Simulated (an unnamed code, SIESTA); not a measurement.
An unnamed-code input for a self-consistent single point of Ti6O (P1, 7 atoms in the cell) (DFT, PBEsol, plane waves, PAW files made with PBE):

Unnamed-code input:
```yaml
# Ti6O
crystal:
  lattice:
    - [5.104790, 0.000000, 0.000000]
    - [-2.552395, 4.420878, 0.000000]
    - [0.000000, 0.000000, 4.730550]
  atoms:
    - { symbol: Ti, position: [0.662450, 0.662979, 0.248554] }
    - { symbol: Ti, position: [0.317091, 0.309038, 0.751473] }
    - { symbol: Ti, position: [0.345993, 0.005769, 0.252467] }
    - { symbol: Ti, position: [0.678598, -0.001349, 0.735713] }
    - { symbol: Ti, position: [-0.009928, 0.335393, 0.270084] }
    - { symbol: Ti, position: [-0.003526, 0.671605, 0.741377] }
    - { symbol: O, position: [0.009323, 0.016565, 0.000332] }
kpoints:
  mp_grid: { grid: [5, 5, 5] }
hamiltonian:
  xc: pbesol
  pseudopotentials: { paw: { folder: ./paw }, kind: paw }
scf:
  occupations: { method: gaussian, width: 0.05 }
output:
  forces: true
  eigenvalues: true
  stress: true
```

Question: Write the same calculation as an input for SIESTA.

Answer: This is the input that was run; spellings and numerical settings could be chosen otherwise.

```
# files in the folder: Ti.psml O.psml (PseudoDojo PBEsol standard)
SystemName  Ti6O
SystemLabel ti6o

NumberOfAtoms                7
NumberOfSpecies              2
%block ChemicalSpeciesLabel
  1 22 Ti
  2 8 O
%endblock ChemicalSpeciesLabel
LatticeConstant              1.0 Ang
%block LatticeVectors
     5.104790000    0.000000000    0.000000000
    -2.552395000    4.420878000    0.000000000
     0.000000000    0.000000000    4.730550000
%endblock LatticeVectors
AtomicCoordinatesFormat      Bohr
%block AtomicCoordinatesAndAtomicSpecies
     3.192661770    5.538691416    2.221934544  1
     1.568276001    2.581780294    6.717750740  1
     3.309849335    0.048195660    2.256914588  1
     6.552707475   -0.011269881    6.576865104  1
    -1.713482275    2.801956518    2.414400771  1
    -3.273384979    5.610755165    6.627498114  1
     0.010037345    0.138388129    0.002967895  2
%endblock AtomicCoordinatesAndAtomicSpecies

XC.functional                GGA
XC.authors                   PBEsol
PAO.BasisSize                DZP
PAO.EnergyShift              0.01 Ry
MeshCutoff                   300 Ry
%block kgrid.MonkhorstPack
    5   0   0  0.0
    0   5   0  0.0
    0   0   5  0.0
%endblock kgrid.MonkhorstPack
OccupationFunction           MP
OccupationMPOrder            0
ElectronicTemperature        580.23 K

MaxSCFIterations             150
SCF.Mixer.Method             Pulay
SCF.Mixer.Weight             0.25
SCF.Mixer.History            6
SCF.DM.Tolerance             1.0E-05
Diag.ParallelOverK           true
WriteForces                  true
```

Basis settings and potentials, where a program has them, do not carry over. This input uses DFT, GGA PBEsol, numerical atomic orbitals DZP, PseudoDojo PBEsol standard norm-conserving potentials (rewritten from UPF to PSML).

The starting cell comes from a database of computed structures (which also holds hypothetical and non-ambient phases and stackings), without a prior relaxation at this level. For this run, on top of that: atoms moved at random.
